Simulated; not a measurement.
Subject: the strain energy of ZnO, cell A over cell B. The value is E(A) − E(B), in meV per atom.

A: ZnO (wurtzite, P6₃mc), 4 atoms in the cell, strained: lattice held at the given values, k-point mesh 11×11×6 on the run's own vectors.
```
CELL_PARAMETERS angstrom
      3.10786     0.00000     0.00000
     -1.55393     2.69148     0.00000
      0.00000     0.00000     5.32650
ATOMIC_POSITIONS crystal
  Zn 0.66667 0.33333 0.50896
  Zn 0.33333 0.66667 0.00896
  O  0.66667 0.33333 0.87135
  O  0.33333 0.66667 0.37135
```

B: ZnO (wurtzite, P6₃mc), 4 atoms in the cell, strained: lattice held at the given values, k-point mesh 11×11×6 on the run's own vectors.
```
ZnO
1.0
    3.23735     0.00000     0.00000
   -1.61867     2.80363     0.00000
    0.00000     0.00000     5.22206
Zn O
2 2
Direct
  0.66667   0.33333   0.50059
  0.33333   0.66667   0.00059
  0.66667   0.33333   0.87972
  0.33333   0.66667   0.37972
```

Computed with an electronic-structure code (plane waves, PAW), its PAW set soft_1, cutoff 420 eV, 500 eV for r2SCAN. The structures are at rest with PBE, within the held lattices; other levels are single points on them. HSE06 runs on coarser k-point meshes, mended by the PBE difference between the two meshes. Neutral cells; Fermi-Dirac smearing of at most 0.05 eV in the solids, energies taken to zero width. The lattices are those relaxed with PBE or held as stated, so at other levels the solids can be strained, which adds to the spread. A dispersion term (D3(BJ), or D4 for r2SCAN) was computed beside these levels and is taken off wherever the name lacks it. Static lattices, no vibrational contributions.

Estimate the value that HSE06 returns for this input.

39 meV/atom for A less B, so ZnO (wurtzite, P6₃mc) (B) lies lower.

What do the other levels give, and how wide is the spread?


```json
[
 {"Level": "PBE", "value (meV/atom)": "55", "less HSE06": "16"},
 {"Level": "r2SCAN", "value (meV/atom)": "29", "less HSE06": "-10"}
]
```

The levels span 26 meV/atom, from r2SCAN (29) to PBE (55).

The program is a first-principles code.
